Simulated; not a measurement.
Cost and result by functional for the adsorption energy of CH3 on monolayer 1H MoS2, one in a 3x3 cell, started at the site 'bridge S-S (span 3.2 Å)', in the program (plane waves, PAW). Single points on the PBE structure, on one kind of machine; costs are rough ratios of the slab run's core time (references not counted) to the cheapest single point. r2SCAN's cost holds its higher cutoff (500 against 420 eV). Differences are taken against r2SCAN for comparison alone: no measured value is at hand, so the table doesn't rank accuracy. The points keep PBE's geometry, so the relaxation of a polaron and the settling of charge on one site are left out.

Host crystal: monolayer 1H MoS2, with a band gap (PBE, scalar-relativistic without spin-orbit coupling).

Model: 31-atom slab, 2x2x1 mesh, Fermi-Dirac 0.01 eV, dipole correction, 1 atoms held, the rest relaxed; spin-polarised, no spin-orbit, no U, no dispersion correction. The starting moment vanished. CH3 left the bridge site and at the end is bonded on top of one S atom (C–S 1.80 Å); the energies are for that site. In PBE it is, or lies within 0.03 eV of, the lowest of the starts that converged. These notes are the PBE run's. RPBE: The program's check for a lower electronic state was not made. r2SCAN: The program's check for a lower electronic state was not made. Adsorption energies are against CH4(g) − ½ H2(g). A negative adsorption energy means that the adsorbate is more stable on the surface than in its reference.

```json
[
 {"functional": "RPBE", "relative cost": "1", "adsorption energy (eV)": "2.47", "less r2SCAN (eV)": "0.37"},
 {"functional": "r2SCAN", "relative cost": "3", "adsorption energy (eV)": "2.10", "less r2SCAN (eV)": "0.00"},
 {"functional": "PBE (the relaxed run's value)", "relative cost": "–", "adsorption energy (eV)": "2.22", "less r2SCAN (eV)": "0.13"}
]
```

The values span 0.37 eV, while the single points' costs differ by a factor of roughly 3. Differences are of unrounded values.

The program is a code for electronic structure.
